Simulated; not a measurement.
Start from HfN in the rock salt structure (space group Fm-3m, No. 225; a = 4.548 Å; relaxed with 0.1 eV smearing). Axes: x, y, z lie along the cube axes.

All numbers come from PBE, PAW, 420 eV (without spin-orbit coupling), earlier PAW set.

For the base:

- Shortest interatomic distance = 2.274 Å

It is then changed as follows: the cell is compressed by 0.76 % along x with no lateral relaxation; the atoms relax in the strained cell.

Predict the new stress.

The stress (xx, yy, zz, yz, xz, xy; compression positive) comes out as (4.5, 0.8, 0.8, 0.0, 0.0, 0.0) GPa.

How does this affect the energy relative to the base?

The energy increases by 1.2 meV/atom.

How does this affect the shortest interatomic distance?

The shortest interatomic distance falls by 0.017 Å (2.274 Å → 2.257 Å).

No phonon test of stability was made. All final runs are without spin polarisation. An odd electron count without spin: HfN.
